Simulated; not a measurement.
Base system: Si₃N₄ (space group I-43d, No. 220), a hypothetical cubic polymorph, not the ordinary α or β phase.

```yaml
crystal:
  lattice:
    - [-3.22738, 3.22738, 3.22738]
    - [3.22738, -3.22738, 3.22738]
    - [3.22738, 3.22738, -3.22738]
  atoms:
    - { symbol: N, position: [0.56149, 0.56149, 0.56149] }
    - { symbol: N, position: [0.43851, 0.50000, 0.00000] }
    - { symbol: N, position: [0.50000, 0.00000, 0.93851] }
    - { symbol: N, position: [0.00000, 0.43851, 0.50000] }
    - { symbol: N, position: [0.93851, 0.50000, 0.00000] }
    - { symbol: N, position: [0.06149, 0.06149, 0.06149] }
    - { symbol: N, position: [0.00000, 0.93851, 0.50000] }
    - { symbol: N, position: [0.50000, 0.00000, 0.43851] }
    - { symbol: Si, position: [0.25000, 0.12500, 0.87500] }
    - { symbol: Si, position: [0.87500, 0.25000, 0.12500] }
    - { symbol: Si, position: [0.75000, 0.37500, 0.62500] }
    - { symbol: Si, position: [0.62500, 0.75000, 0.37500] }
    - { symbol: Si, position: [0.12500, 0.87500, 0.25000] }
    - { symbol: Si, position: [0.37500, 0.62500, 0.75000] }
```

Method: PBEsol, no spin-orbit coupling.

Base values:

- Lattice parameter a: 6.455 Å
- Smallest direct gap: 4.14 eV
- Gap character: indirect, k = (0, 1/3, 1/3) in the run's primitive reciprocal basis → Γ–H (50 % along)

One thing is altered: a hydrostatic pressure of 0.7 GPa.

**Question.** How does this affect the lattice parameter a, smallest direct gap and gap character?

**Answer.** The lattice parameter a decreases by 0.006 Å, from 6.455 Å to 6.449 Å; the smallest direct gap is nearly the same (4.14 eV before, 4.15 eV under pressure); the gap character is still indirect, k = (0, 1/3, 1/3) in the run's primitive reciprocal basis → Γ–H (50 % along).

Load acts through the strain it causes; cell and atoms are relaxed under it. Stability against distortions was not tested.
